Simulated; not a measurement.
A set of cells, compared by their band gap.

Cell A: BeSnN2 (Pna2₁), 16 atoms in the cell; this is a structure built by hand that this text hasn't matched to a measured one, k-point mesh 8×8×6 on the run's own vectors.
```yaml
crystal:
  lattice:
    - [0.00000, 0.00000, 5.10271]
    - [5.48534, 0.00000, 0.00000]
    - [0.00000, 6.22734, 0.00000]
  atoms:
    - { symbol: Sn, position: [0.99696, 0.60407, 0.87798] }
    - { symbol: Sn, position: [0.49696, 0.39593, 0.12202] }
    - { symbol: Sn, position: [0.49696, 0.89593, 0.37798] }
    - { symbol: Sn, position: [0.99696, 0.10407, 0.62202] }
    - { symbol: Be, position: [0.99941, 0.07530, 0.12477] }
    - { symbol: Be, position: [0.49941, 0.92470, 0.87523] }
    - { symbol: Be, position: [0.49941, 0.42470, 0.62477] }
    - { symbol: Be, position: [0.99941, 0.57530, 0.37523] }
    - { symbol: N, position: [0.40567, 0.60504, 0.85065] }
    - { symbol: N, position: [0.90567, 0.39496, 0.14935] }
    - { symbol: N, position: [0.90567, 0.89496, 0.35065] }
    - { symbol: N, position: [0.40567, 0.10504, 0.64935] }
    - { symbol: N, position: [0.34398, 0.55070, 0.40038] }
    - { symbol: N, position: [0.84398, 0.44930, 0.59962] }
    - { symbol: N, position: [0.84398, 0.94930, 0.90038] }
    - { symbol: N, position: [0.34398, 0.05070, 0.09962] }
```

Cell B: BeSnN2 (R-3m), 4 atoms in the cell; this is a structure built by hand that this text hasn't matched to a measured one, k-point mesh 14×14×14 on the run's own vectors.
```
CELL_PARAMETERS angstrom
     -1.52002     2.63275     0.00000
     -3.04003     0.00000     0.00000
     -1.52002     0.87758     4.78848
ATOMIC_POSITIONS crystal
  Be 0.00000 0.00000 0.00000
  Sn 0.50000 0.50000 0.50000
  N  0.74246 0.74246 0.77261
  N  0.25754 0.25754 0.22739
```

Computed with an electronic-structure code (plane waves, PAW), the program's default PAW set, cutoff 420 eV, 500 eV for r2SCAN. The structures are at rest with PBE+D3(BJ); other levels are single points on them. HSE06 runs on coarser k-point meshes, its gaps mended by the PBE difference between the two meshes. Neutral cells; Fermi-Dirac smearing of at most 0.05 eV in the solids, energies taken to zero width. The lattices are those relaxed with PBE+D3(BJ), so at other levels the solids can be strained, which adds to the spread. No structure search was made; lower ones may exist. The runs are scalar-relativistic, without spin-orbit coupling. A dispersion term ran beside these levels; it doesn't touch the electrons. Gaps are highest filled to lowest empty Kohn-Sham level on the run's k-point mesh, states of defects and surfaces included; edges off the mesh make the true gap smaller, and under 0.08 eV counts as none.

### Question
Give the band gap (eV) at the level HSE06, cell by cell.

### Answer
| cell | HSE06 |
|---|---|
| A | 2.48 |
| B | 2.74 |

With HSE06 the value of B exceeds that of A by 0.26 eV.

### Question
How do the other levels compare?

### Answer
| system | PBE | r2SCAN |
|---|---|---|
| A | 1.36 (direct) | 1.73 (direct) |
| B | 1.63 (indirect) | 2.14 (indirect) |

With PBE the value of B exceeds that of A by 0.27 eV. With r2SCAN the value of B exceeds that of A by 0.41 eV.

The program is an electronic-structure code.
